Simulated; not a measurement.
The parent structure is Co in the hcp (Mg type) structure (space group P6_3/mmc, No. 194; a = 2.4563 Å, c = 3.9721 Å; ferromagnetic; relaxed with 0.1 eV smearing). Axes: x lies along a and z along c of the hexagonal cell.

The values are results of Kohn–Sham DFT with the PBEsol functional, run with PAW and 420 eV plane waves, no spin-orbit coupling, not measurements.

One thing is altered: the cell is scaled by 0.9877 in all directions; the atoms relax in the strained cell.

Predict the stress tensor and what it implies for the stiffness.

Stress of the strained cell less that of the base (GPa, compression positive):
```
    9.9     0.0     0.0
    0.0     9.9     0.0
    0.0     0.0     9.7
```

Then B = −ΔP/(ΔV/V₀) with ΔV/V₀ = -0.0364 gives secant stiffness values (nonlinear terms included at this strain): B (at held cell shape, above the free-shape value) ≈ 269 GPa.

As a check, the harmonic strain energy −½ V₀ Δσ:ε is 12 meV/atom; the computed energy rise is 11 meV/atom.

The magnetic state is the one reached from the starting moments; the real material's order can differ, and small cells can't hold many antiferromagnetic ones. Stability against distortions was not tested.
